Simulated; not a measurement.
Start of a relaxation of blue-P on blue-P on blue-P (facing P atop P, which symmetry holds and which is mostly a maximum against sliding; blue-P a predicted or substrate-bound sheet, here free):

```
CELL_PARAMETERS angstrom
      3.25388     0.00000     0.00000
     -1.62694     2.81794     0.00000
      0.00000     0.00000    28.42000
ATOMIC_POSITIONS crystal
  P  0.33333 0.66667 0.31668
  P  0.66667 0.33333 0.36031
  P  0.66667 0.33333 0.47818
  P  0.00000 0.00000 0.52182
  P  0.00000 0.00000 0.63969
  P  0.33333 0.66667 0.68332
```

Method: PBE+D3(BJ) (plane waves to 420 eV, PAW). Scalar-relativistic, without spin–orbit coupling. Its k-point mesh 12×12×1, Fermi–Dirac width 0.01 eV. A dipole correction is on.

Held fixed: the whole cell; free forces relaxed under 0.012 eV/Å.

### Question
What does it relax into, and how much energy is released?

### Answer
The energy falls by 0.108 eV, and the layers move apart, still atop; the space group stays P-3m1 but for tiny shifts left by the force threshold. The largest move of an atom within the cell is 0.520 Å (P6).

```
CELL_PARAMETERS angstrom
      3.25388     0.00000     0.00000
     -1.62694     2.81794     0.00000
      0.00000     0.00000    28.42000
ATOMIC_POSITIONS crystal
  P  0.33333 0.66667 0.29851
  P  0.66667 0.33333 0.34234
  P  0.66667 0.33333 0.47796
  P  0.00000 0.00000 0.52179
  P  0.00000 0.00000 0.65779
  P  0.33333 0.66667 0.70162
```
